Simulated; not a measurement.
The starting structures come from a database of crystals and need not be the phases stable at ambient conditions.

# Evanescent states of ZnAg$_{2}$SnS$_{4}$ (I-42m, not sure to be the ambient phase, 8 atoms a cell, 23.7 Å³ an atom, -2 GPa at this level) along the normal of (110)

Calculation: r2SCAN (plane waves, PAW).

No gap correction and no spin-orbit coupling.

Energies count from the valence-band top; κ is the least over a 6×6 mesh across the current.

| E (eV) | κ (1/Å) | where |
|---|---|---|
| 0.03 | 0.026 | Γ |
| 0.07 | 0.043 | Γ |
| 0.12 | [?] | Γ |
| 0.17 | [?] | Γ |
| 0.23 | [?] | Γ |
| 0.28 | [?] | Γ |
| 0.33 | [?] | Γ |
| 0.38 | [?] | Γ |
| 0.42 | [?] | Γ |
| 0.47 | 0.038 | Γ |
| 0.53 | 0.016 | Γ |

Q: Complete the blanks.

A: 
- 0.12, κ (1/Å): 0.052
- 0.17, κ (1/Å): 0.058
- 0.23, κ (1/Å): 0.061
- 0.28, κ (1/Å): 0.061
- 0.33, κ (1/Å): 0.060
- 0.38, κ (1/Å): 0.056
- 0.42, κ (1/Å): 0.049
